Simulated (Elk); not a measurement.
Input and output of a self-consistent single point for Bi2TeSe2 (P1, 5 atoms in the cell) (Elk).

Computed with Elk with PBEsol, all-electron FP-LAPW, Elk's shipped species files, default APW+lo basis.

The change in words: atoms moved at random. Reference geometry:
```
CELL_PARAMETERS angstrom
      2.12181     1.22503    10.24649
     -2.12181     1.22503    10.24649
      0.00000    -2.45005    10.24649
ATOMIC_POSITIONS crystal
  Bi 0.60651 0.60651 0.60651
  Bi 0.39679 0.39679 0.39679
  Te 0.21496 0.21496 0.21496
  Se 0.00243 0.00243 0.00243
  Se 0.77932 0.77932 0.77932
```

Reference input (self-consistent single point, DFT, PBEsol, all-electron FP-LAPW, Elk's shipped species files, default APW+lo basis): xctype = 22; swidth = 0.00183747 Ha; ngridk = 4 4 4; maxscl = 100. This run's input differs from it in these lines:

```diff
@@ -27,11 +27,11 @@
   2
-  0.6065130000  0.6065130000  0.6065130000    0.0 0.0 0.0
-  0.3967930000  0.3967930000  0.3967930000    0.0 0.0 0.0
+  0.6072110000  0.5982840000  0.6188050000    0.0 0.0 0.0
+  0.4087710000  0.3878780000  0.3956350000    0.0 0.0 0.0
   'Te.in'
   1
-  0.2149600000  0.2149600000  0.2149600000    0.0 0.0 0.0
+  0.2120810000  0.2257780000  0.2041970000    0.0 0.0 0.0
   'Se.in'
   2
-  0.0024300000  0.0024300000  0.0024300000    0.0 0.0 0.0
-  0.7793170000  0.7793170000  0.7793170000    0.0 0.0 0.0
+  0.0007270000  0.0078870000  -0.0056160000    0.0 0.0 0.0
+  0.7712240000  0.7801860000  0.7869930000    0.0 0.0 0.0
```

The program printed (abridged):

```
│ Self-consistent loop started │
│ Loop number : 1 │
 total energy                :     -54815.9951117
│ Loop number : 2 │
 total energy                :     -54816.3550457
RMS change in Kohn-Sham potential (target) :   0.1612248260     (  0.1000000000E-05)
Absolute change in total energy (target)   :   0.3599339070     (  0.1000000000E-03)
│ Loop number : 3 │
 total energy                :     -54815.6005772
RMS change in Kohn-Sham potential (target) :   0.1605692839     (  0.1000000000E-05)
Absolute change in total energy (target)   :   0.6644850015     (  0.1000000000E-03)
│ Loop number : 4 │
   [... lines left out ...]
Absolute change in total energy (target)   :   0.3993133505E-03 (  0.1000000000E-03)
│ Loop number : 19 │
 total energy                :     -54803.2218913
RMS change in Kohn-Sham potential (target) :   0.3710091010E-06 (  0.1000000000E-05)
Absolute change in total energy (target)   :   0.1644873410E-03 (  0.1000000000E-03)
│ Loop number : 20 │
 total energy                :     -54803.2218439
RMS change in Kohn-Sham potential (target) :   0.2595559048E-06 (  0.1000000000E-05)
Absolute change in total energy (target)   :   0.8856932982E-04 (  0.1000000000E-03)
Convergence targets achieved

│ Loop number : 21 │

Energies :
 Fermi                       :     0.164770270455
 total energy                :     -54803.2218149

Density of states at Fermi energy :   0.8570857886E-01
 (states/Hartree/unit cell)

Estimated indirect band gap :   0.2477984034E-01
 from k-point      1 to k-point      1
Estimated direct band gap   :   0.2477984034E-01
 at k-point      1

Charges :
 core                        :    208.0000000
 valence                     :    78.00000000
 interstitial                :    9.243029502
 muffin-tins (core leakage)
  species :    1 (Bi)
   atom    1                 :    81.05631513     (  0.6735874530E-03)
   atom    2                 :    81.02154377     (  0.6715116405E-03)
  species :    2 (Te)
   atom    1                 :    49.87551600     (  0.4021467877E-03)
  species :    3 (Se)
   atom    1                 :    32.42073109     (  0.5844063511E-04)
   atom    2                 :    32.38286450     (  0.5824934087E-04)
 total in muffin-tins        :    276.7569705
 total calculated charge     :    285.9727878
 total charge                :    286.0000000
 error                       :   0.2721218415E-01

│ Self-consistent loop stopped │
```

The run converged in 21 iterations. The count includes the last loop, which Elk runs after its targets are met. Against the reference run the gap on the mesh goes from 0.520 to 0.674 eV. The total energies of the two runs are too close to rank the structures with this unconverged basis.

The starting cell comes from a database of computed structures (which also holds hypothetical and non-ambient phases and stackings), without a prior relaxation at this level. For this run, on top of that: atoms moved at random. Spin-orbit coupling is off. Values depend on the basis (sphere radii, cutoffs, local orbitals), which need not be converged.

Cost on one core of a shared machine: roughly 2 min.
